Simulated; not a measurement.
## What Na → Li does to NaF

Start from NaF in the rock salt structure (space group Fm-3m, No. 225; a = 4.629 Å).

It is then changed as follows: every Na is replaced by Li; the structure is relaxed again.

Level of theory: PBEsol, without spin-orbit coupling. k-mesh 14×14×14 (Γ-centred); smearing 0.05 eV (Fermi–Dirac), for the changed cell.

```tsv
quantity	base	changed	shift
volume per atom	12.40 Å³	8.05 Å³	-4.35 Å³
density	2.81 g/cm³	2.68 g/cm³	-0.13 g/cm³
lattice parameter a	8.748 bohr	7.574 bohr	-1.174 bohr
space group	Fm-3m (No. 225)	Fm-3m (No. 225)	–
shortest interatomic distance	4.374 bohr	3.787 bohr	-0.587 bohr
band gap	6.20 eV	9.05 eV	+2.85 eV
gap character	direct at Γ	direct at Γ	–
electron mass	0.56 mₑ (at Γ)	0.88 mₑ (at Γ)	–
```

Final structure:

```
CELL_PARAMETERS angstrom
      0.00000     2.00390     2.00390
      2.00390     0.00000     2.00390
      2.00390     2.00390     0.00000
ATOMIC_POSITIONS crystal
  F  0.00000 0.00000 0.00000
  Li 0.50000 0.50000 0.50000
```

Cost of the whole job for the changed cell (relaxation, final SCF and bands): around 8 core-seconds (rough).

Masses are band curvatures over ±0.01 Å⁻¹ around the edge. Whether these cells are dynamically stable was not tested.
